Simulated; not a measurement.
# KRb2TlF6: element substitutions

Start from KRb$_{2}$TlF$_{6}$ (space group Fm-3m, No. 225; a = 9.280 Å; a cell from a computed database, its experimental status unchecked).

Each row replaces one element on all its sites; cell and atoms are relaxed.

Calculations: r2SCAN/PAW, no spin-orbit coupling, earlier PAW set.

```tsv
case	band gap	volume per atom
base	4.49 eV	19.98 Å³
F → Br	1.88 eV	___
Rb → H	___	19.74 Å³
Rb → Cs	___	___
```

### Question
Some entries are withheld; estimate them.

### Answer

- F → Br, volume per atom: 39.35 Å³
- Rb → H, band gap: zero
- Rb → Cs, band gap: 4.58 eV
- Rb → Cs, volume per atom: 20.74 Å³

The magnetic state is the one reached from the starting moments; the real material's order can differ, and small cells can't hold many antiferromagnetic ones. With Tl present, leaving out spin-orbit coupling can change the band edges. Stability against distortions was not tested. As relaxed here, KTlH2F6 is a hypothetical phase, not in the database extracts checked. For KRb2TlBr6 and Cs2KTlF6 in this form, whether it has been made was not checked.
